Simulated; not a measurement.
The parent structure is BeSe in the zinc blende structure (space group F-43m, No. 216; a = 5.178 Å). Axes: x, y, z lie along the cube axes.

All numbers come from PBE, PAW, 420 eV (no spin-orbit coupling).

Base values:

```
Item                              Value
-----------------------------  --------
Shortest interatomic distance   2.242 Å
Pressure                       0.01 GPa
Smallest direct gap             4.22 eV
```

Now apply this change: tensor shear ε_xy = +1.71 % (engineering shear γ = 0.0342); the atoms relax in the strained cell.

Q: How does this affect the shortest interatomic distance?

A: The shortest interatomic distance drops by 0.015 Å to 2.227 Å.

Q: Estimate the effect on the pressure.

A: The pressure (mean of the normal stresses, compression positive) hardly moves (0.01 GPa against 0.07 GPa).

Q: Estimate the effect on the smallest direct gap.

A: The smallest direct gap shrinks by 0.22 eV, from 4.22 eV to 4.00 eV.

No phonon test of stability was made.
